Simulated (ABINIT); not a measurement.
Input and output of a self-consistent single point for AB-stacked graphite with one atom displaced (C, P3m1, 4 atoms in the cell) (ABINIT).

Level of theory: PBEsol, PAW (JTH v2.0 PBE PAW, files made for PBE) (plane waves; ABINIT).

```
CELL_PARAMETERS angstrom
      1.23369    -2.13681     0.00000
      1.23369     2.13681     0.00000
      0.00000     0.00000     6.73013
ATOMIC_POSITIONS crystal
  C  0.00000 0.00000 0.25743
  C  0.00000 0.00000 0.75000
  C  0.33333 0.66667 0.25000
  C  0.66667 0.33333 0.75000
```

Reference input (self-consistent single point, DFT, PBEsol, plane waves, PAW (JTH v2.0 PBE PAW, files made for PBE)): pseudos = [C.GGA_PBE-JTH.xml]; ecut = 21 Ha; pawecutdg = 42 Ha; pawxcdev = 0; ixc = -116133; occopt = 7; tsmear = 0.1 eV; ngkpt = 7 7 3; nshiftk = 1; shiftk = 0 0 0; potentials = JTH v2.0 PBE PAW; nband = 13. This run's input differs from it in these lines:

```diff
@@ -31,3 +31,4 @@
 nstep 80
-tolvrs 1.0e-11
+tolwfr 1.0e-16
+nbdbuf 2
 prtwf 0
```

Output (repeated stretches shortened):

```
--- !BeginCycle
solver: {iscf: 17, nstep: 80, nline: 4, wfoptalg: 10, }
tolerances: {tolwfr: 1.00E-16, }
...

     iter   Etot(hartree)      deltaE(h)  residm     nres2
 ETOT  1  -22.960139042021    -2.296E+01 7.857E-02 2.387E+01
 ETOT  2  -22.923548539236     3.659E-02 1.644E-03 2.515E+00
 ETOT  3  -22.914546673475     9.002E-03 2.265E-04 8.049E-02
 ETOT  4  -22.914829522192    -2.828E-04 1.929E-05 8.258E-03
 ETOT  5  -22.914838585691    -9.063E-06 3.170E-06 1.731E-03
   [... 71 lines left out ...]
 ETOT 77  -22.914853088402     4.974E-14 2.828E-08 3.053E-23
 ETOT 78  -22.914853088403    -8.171E-14 1.313E-08 1.510E-24
 ETOT 79  -22.914853088403    -4.619E-14 2.141E-08 7.081E-25
 ETOT 80  -22.914853088403     3.553E-14 9.949E-09 1.041E-25

 Cartesian components of stress tensor (hartree/bohr^3)
  sigma(1 1)=  1.66159449E-04  sigma(3 2)=  0.00000000E+00
  sigma(2 2)=  1.66159449E-04  sigma(3 1)=  0.00000000E+00
  sigma(3 3)= -6.22055552E-05  sigma(2 1)=  0.00000000E+00
 scprqt:  WARNING -
  nstep=   80 was not enough SCF cycles to converge;
  maximum residual=  9.949E-09 exceeds tolwfr=  1.000E-16

 ----iterations are completed or convergence reached----

 reduced coordinates (array xred) for    4 atoms
       0.000000000000      0.000000000000      0.257429001130
       0.000000000000      0.000000000000      0.750000003280
   [... lines left out ...]
 Fermi (or HOMO) energy (hartree) =   0.20085   Average Vxc (hartree)=  -0.38841
 Fermi (or HOMO) energy (eV) =   5.46536   Average Vxc (eV)= -10.56929
   [... lines left out ...]
 Eigenvalues (   eV  ) for nkpt=  20  k points:
 prteigrs : prtvol=0 or 1, do not print more k-points.

--- !EnergyTerms
kinetic             :  1.35913939365715E+01
hartree             :  6.72273130131253E+00
xc                  : -8.46344796296405E+00
Ewald energy        : -1.68711097367786E+01
psp_core            :  1.16913019292190E+00
local_psp           : -2.21109949654603E+01
   [... lines left out ...]
internal            : -2.29148530884079E+01
'-kT*entropy'       : -2.16446418763724E-18
total_energy        : -2.29148530884079E+01
total_energy_eV     : -6.23544863484174E+02
...

-Cartesian components of stress tensor (GPa)         [Pressure= -2.6490E+00 GPa]
- sigma(1 1)=  4.88857895E+00  sigma(3 2)=  0.00000000E+00
- sigma(2 2)=  4.88857895E+00  sigma(3 1)=  0.00000000E+00
- sigma(3 3)= -1.83015031E+00  sigma(2 1)=  0.00000000E+00

 Calculation completed.
```

The run missed its wavefunction tolerance (tolwfr) within 80 iterations, though the total energy and the density residual had long settled. The Γ-centred 7 × 7 × 3 mesh misses the K point, where graphite's bands meet at the Fermi level, so the printed Fermi energy and the vanishing entropy term aren't converged with the mesh.

The starting cell has typed, rounded lattice constants, without a prior relaxation at this level. Its lattice was rescaled by up to half a per cent. One atom was moved a little off its site on purpose. The potentials were made for another functional than the one used.

Cost on one core of a shared machine: roughly 60 s.
